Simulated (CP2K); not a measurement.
```
BAs
1.0
    3.36983     0.00000     0.00000
    1.68491     2.91836     0.00000
    1.68491     0.97279     2.75145
B As
1 1
Cartesian
  0.04082   0.02357   0.01667
  1.68492   0.97279   0.68786
```

Method: CP2K 2026.2 with PBE, GAPW, pob-TZVP-rev2 basis, all electrons, non-relativistic.

The set-up and first iterations of a CP2K log for BAs (R3m, 2 atoms in the cell):

```
 GLOBAL| Method name                                                        CP2K
 GLOBAL| Project name                                                        run
 GLOBAL| Run type                                                   ENERGY_FORCE

 CELL| Volume [angstrom^3]:                                            27.058845
 CELL| Vector a [angstrom]:       3.370     0.000     0.000   |a| =     3.369831
 CELL| Vector b [angstrom]:       1.685     2.918     0.000   |b| =     3.369831
 CELL| Vector c [angstrom]:       1.685     0.973     2.751   |c| =     3.369830
 CELL| Angle (b,c), alpha [degree]:                                    60.000006
 CELL| Angle (a,c), beta  [degree]:                                    60.000002
 CELL| Angle (a,b), gamma [degree]:                                    60.000005
 CELL| Numerically orthorhombic:                                              NO
   [... lines left out ...]
 BRILLOUIN| K-point symmetry accuracy                               0.100000E-05
 BRILLOUIN| K-Point point group symmetrization                               OFF
 BRILLOUIN| Wavefunction type                                            COMPLEX
 BRILLOUIN| List of Kpoints [2 Pi/Bohr]                                       14
 BRILLOUIN| Number           Weight            X              Y              Z
 BRILLOUIN|     1           0.07407       -0.33333       -0.33333       -0.33333
 BRILLOUIN|     2           0.07407       -0.33333       -0.33333        0.00000
 BRILLOUIN|     3           0.07407       -0.33333       -0.33333        0.33333
   [... 11 lines left out ...]
 *******************************************************************************

 Extrapolation method: initial_guess

 Re-scaling the density matrix to get the right number of electrons
                  # Electrons              Trace(P)               Scaling factor
                           38                38.000                        1.000

 Number of electrons:                                                         38
 Number of occupied orbitals:                                                 19
 Number of molecular orbitals:                                                26

 Number of orbital functions:                                                 59
 Number of independent orbital functions:                                     59
 SCF WAVEFUNCTION OPTIMIZATION

  Step     Update method      Time    Convergence         Total energy    Change
     1 NoMix/Diag. 0.30E+00      -     1.50870709     -2260.7254168704 -2.26E+03
     2 Broy./Diag. 0.30E+00      -     0.05318167     -2260.7123706061  1.30E-02
     3 Broy./Diag. 0.30E+00      -     0.03266887     -2260.5590337808  1.53E-01
     4 Broy./Diag. 0.30E+00      -     0.03168632     -2260.4368511973  1.22E-01
     5 Broy./Diag. 0.30E+00      -     0.03633364     -2260.4458774736 -9.03E-03
     6 Broy./Diag. 0.30E+00      -     0.04982354     -2260.3311309273  1.15E-01
```

How does the run end?

The run ended unconverged after 100 iterations. It gives no final result for the task that was set. The log goes on:

```
   [... 90 lines left out ...]
    97 Broy./Diag. 0.30E+00      -    10.63176458     -2234.9896237591 -1.69E+01
    98 Broy./Diag. 0.30E+00      -    10.63178356     -2218.0938798350  1.69E+01
    99 Broy./Diag. 0.30E+00      -    10.63178146     -2234.9882335861 -1.69E+01
   100 Broy./Diag. 0.30E+00      -    10.63180038     -2218.0933035519  1.69E+01
  Leaving inner SCF loop after reaching   100 steps.

  Overlap energy of the core charge distribution:               0.00000164217542
  Self energy of the core charge distribution:               -607.02393058140945
  Core Hamiltonian energy:                                  -1863.79051357781282
  Hartree energy:                                              32.66077689500796
  Exchange-correlation energy:                                -14.60791964449726

  GAPW| Exc from hard and soft atomic rho1:                   -82.90728386767402
  GAPW| local Eh = 1 center integrals:                        317.57556558232733
  Electronic entropic energy:                                  -0.00038905602601
  Fermi energy:                                                 0.91238745241611

  Total energy:                                             -2218.09330355188240
  Total energy (extrapolated to T->0):                      -2218.09310902386960

   [... lines left out ...]
 * /| |                                                                        *
 * / \                                                            qs_scf.F:702 *
 *******************************************************************************

 ===== Routine Calling Stack =====

            4 scf_env_do_scf
            3 qs_energies
            2 qs_forces
            1 CP2K
Abort(1) on node 0 (rank 0 in comm 0): application called MPI_Abort(MPI_COMM_WORLD, 1) - process 0
```

The starting cell has typed, rounded lattice constants, without a prior relaxation at this level. Its lattice was rescaled by up to half a per cent. One atom was moved a little off its site on purpose. Values carry the incompleteness of an atom-centred basis.

The run was DFT PBE, GAPW, pob-TZVP-rev2 basis, all electrons, non-relativistic. Main settings of its input:

| key | value |
|---|---|
| CUTOFF | 400 Ry |
| REL_CUTOFF | 60 Ry |
| SMEAR/METHOD | FERMI_DIRAC |
| ELECTRONIC_TEMPERATURE | 232.09 K |
| KPOINTS/SCHEME | MONKHORST-PACK 3 3 3 |
| XC_FUNCTIONAL | PBE |
| B/BASIS_SET | pob-TZVP-rev2 |
| B/POTENTIAL | ALL |
| As/BASIS_SET | pob-TZVP-rev2 |
| As/POTENTIAL | ALL |
| METHOD | GAPW |
| EPS_DEFAULT | 1e-10 |
